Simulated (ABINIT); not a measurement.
A user runs ABINIT on ReOs₃ (P6_3/mmc, 8 atoms in the cell) and asks whether the run is sound. The aim is a self-consistent single point with DFT, PBEsol, plane waves, PAW (JTH v2.0 PBE PAW, files made for PBE).

Cell that was meant: a = 5.5100 Å, b = 5.5100 Å, c = 4.3413 Å, α = 90.00°, β = 90.00°, γ = 120.00°.

Part of the input:

```
tsmear 0.1 eV
nband 49
kptopt 1
ngkpt 1 1 1
nshiftk 1
shiftk 0 0 0
nstep 100
tolvrs 1.0e-11
prtwf 0
```

The program printed (abridged):

```
 Symmetries : space group P6_3/m m c (#194); Bravais hP (primitive hexag.)

 -outvars: echo values of preprocessed input variables --------
   [... lines left out ...]

 Coarse grid specifications (used for wave-functions):

 getcut: wavevector=  0.0000  0.0000  0.0000  ngfft=  45  45  36
         ecut(hartree)=     19.992   => boxcut(ratio)=   2.09949

 Fine grid specifications (used for densities):

 getcut: wavevector=  0.0000  0.0000  0.0000  ngfft=  60  60  48
         ecut(hartree)=     39.983   => boxcut(ratio)=   2.02440

   2.27932042E+04                                ecore*ucvol(ha*bohr**3)

_setup2: Arith. and geom. avg. npw (full set) are    3329.000    3329.000
--- !BeginCycle
solver: {iscf: 17, nstep: 100, nline: 4, wfoptalg: 10, }
tolerances: {tolvrs: 1.00E-11, }
...

     iter   Etot(hartree)      deltaE(h)  residm     nres2
 ETOT  1  -255.08949683849    -2.551E+02 2.469E-01 6.821E+01
 ETOT  2  -255.59215587986    -5.027E-01 4.256E-02 3.369E+01
 ETOT  3  -255.50441386257     8.774E-02 5.363E-03 1.507E+01
 ETOT  4  -255.47607019270     2.834E-02 1.342E-03 9.722E-02
 ETOT  5  -255.47673421922    -6.640E-04 2.946E-04 8.940E-03
   [... 4 lines left out ...]
 ETOT 10  -255.47674531149    -6.289E-10 1.030E-05 7.774E-09
 ETOT 11  -255.47674531152    -3.038E-11 2.366E-06 4.712E-10
 ETOT 12  -255.47674531149     2.527E-11 2.024E-06 2.095E-11
 ETOT 13  -255.47674531151    -1.879E-11 4.669E-07 3.182E-12
 At SCF step   13       nres2   =  3.18E-12 < tolvrs=  1.00E-11 =>converged.

 Cartesian components of stress tensor (hartree/bohr^3)
  sigma(1 1)=  1.26907128E-03  sigma(3 2)=  0.00000000E+00
  sigma(2 2)=  1.26907128E-03  sigma(3 1)=  0.00000000E+00
  sigma(3 3)= -1.69301998E-03  sigma(2 1)=  8.34303876E-13

 ----iterations are completed or convergence reached----

 reduced coordinates (array xred) for    8 atoms
       0.333333333324      0.666666666675      0.750000000000
       0.666666666658      0.333333333342      0.250000000000
       0.167209999992      0.334420000011      0.250000000000
       0.832789999990      0.665580000007      0.750000000000
       0.832789999990      0.167210000010      0.750000000000
   [... lines left out ...]
 Fermi (or HOMO) energy (eV) =  10.76430   Average Vxc (eV)= -13.88776
   [... lines left out ...]
total_energy        : -2.55476745009445E+02
total_energy_eV     : -6.95187577575535E+03
...

-Cartesian components of stress tensor (GPa)         [Pressure= -8.2881E+00 GPa]
- sigma(1 1)=  3.73373597E+01  sigma(3 2)=  0.00000000E+00
- sigma(2 2)=  3.73373597E+01  sigma(3 1)=  0.00000000E+00
- sigma(3 3)= -4.98103590E+01  sigma(2 1)=  2.45460633E-08

 Calculation completed.
```

Task: Is this run sound? If not, what is wrong?

Result: The run is not sound. The fault is a single k-point for a small metallic cell. One k-point cannot sample the Fermi surface of a small cell. To fix it, use a converged k-point mesh. The run converged in 13 iterations without an error; against the sound input the free energy rises by 39.9 meV/atom, the pressure goes from -6.48 to -8.29 GPa and the largest force goes from 0.046 to 0.628 eV/Å.

An input that runs soundly differs in these lines (not the only fix; some lines may just follow from the change or write a value another way):
```diff
-ngkpt 1 1 1
+ngkpt 5 5 5
-shiftk 0 0 0
+shiftk 0.5 0.5 0.5
+chksymbreak 0
```

With that input, the run converged in 13 iterations: free energy E − TS -6952.20 eV; Fermi level (on the code's own zero) 9.69 eV; pressure -6.48 GPa; largest force (vector length) 0.046 eV/Å (DFT, PBEsol, plane waves, PAW (JTH v2.0 PBE PAW, files made for PBE)).

On the sound input: the starting cell comes from a database of computed structures (which also holds hypothetical and non-ambient phases and stackings), without a prior relaxation at this level. Spin polarisation is off. The half-shifted 5×5×5 mesh lacks the full hexagonal symmetry, and `chksymbreak 0` only switches off the check for that; a Γ-centred mesh is the better choice for a hexagonal cell. Convergence with the mesh was not tested, so the differences from the one-point run are approximate. The potentials were made for another functional than the one used. With a pressure of about -6 GPa the cell is away from its equilibrium volume at this level.

These are the values that this program gave, and no reference: the one-centre exchange-correlation terms come from a truncated expansion.
